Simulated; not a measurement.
Start from AlP in the zinc blende structure (space group F-43m, No. 216; a = 5.479 Å). Axes: x, y, z lie along the cube axes.

Now apply this change: the cell is stretched by 2.12 % along y with no lateral relaxation; the atoms relax in the strained cell.

Levels (PAW): r2SCAN (500 eV, spin-orbit coupling left out); HSE06+SOC (420 eV, with spin-orbit coupling).

The geometry is relaxed with r2SCAN.

- r2SCAN band gap = 1.89 eV
- r2SCAN valence-band top at Γ = 0.00, 0.00, -0.11 eV

Question: Predict the band gap and valence-band top at Γ from HSE06+SOC.

Answer: The band gap goes up by 0.34 eV (1.89 eV → 2.23 eV); the valence-band top at Γ (three highest Kramers pairs, from the VBM) goes from 0.00, 0.00, -0.11 eV to 0.00, -0.03, -0.14 eV.

Single points use the geometry relaxed with r2SCAN. HSE06 was sampled on its mesh, a few special points and the semilocal edge points, so its gap is an upper bound. Differences between runs with and without spin-orbit coupling are approximate. Stability against distortions was not tested.
